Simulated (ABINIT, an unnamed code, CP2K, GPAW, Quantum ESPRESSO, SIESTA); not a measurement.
# Code comparison for CsPbBr₃ (Pm-3m, 5 atoms in the cell)

Self-consistent single point.

```
CELL_PARAMETERS angstrom
      6.09259     0.00000     0.00000
      0.00000     6.09259     0.00000
      0.00000     0.00000     6.09259
ATOMIC_POSITIONS crystal
  Cs 0.00000 0.00000 0.00000
  Pb 0.50000 0.50000 0.50000
  Br 0.50000 0.50000 0.00000
  Br 0.00000 0.50000 0.50000
  Br 0.50000 0.00000 0.50000
```

Shared settings, as the unnamed code writes them: kpoints.mp_grid.grid = 5 5 5; scf.occupations.method = fixed. Potentials and cutoffs stand in the table.

```tsv
code	model	pressure (GPa)	cutoff
ABINIT	PBEsol, PAW (JTH v2.0 PBE PAW, files made for PBE)	-1.92	571 eV
GPAW	PBEsol, GPAW PAW datasets PBEsol (made by gpaw-setup)	-1.89	600 eV
CP2K	PBEsol, GPW, DZVP-MOLOPT-SR-GTH basis, GTH-PBE potentials (GTH_POTENTIALS)	-1.40	grid 500 Ry
Quantum ESPRESSO	PBEsol, GBRV 1.5 ultrasoft (PBESOL) pseudopotentials	-1.89	40 Ry
SIESTA	GGA PBEsol, numerical atomic orbitals DZP, PseudoDojo PBEsol standard norm-conserving potentials (rewritten from UPF to PSML)	-2.70	grid 400 Ry
unnamed code	PBEsol, default PAW files made with PBE	-1.87	default
```

On the unnamed code's run: spin-orbit coupling is off.

The spread over the programs that give each value: pressure within 1.30 GPa.

CP2K and SIESTA use small atom-centred bases, whose incompleteness enters pressures, forces and empty levels differently from a plane-wave cutoff. The unnamed code's pressure is given at a fixed set of plane waves, as the other plane-wave codes print theirs.

This mesh misses zone-boundary points where a band edge of such crystals can lie, so no gaps are given.

The starting cell comes from a database of computed structures (which also holds hypothetical and non-ambient phases and stackings), without a prior relaxation at this level. Its lattice was rescaled by a random factor within 2.5 % of one.

Left out of this page: Elk and FLEUR (not drawn, or without a comparable value).

Keys are those of the unnamed code.
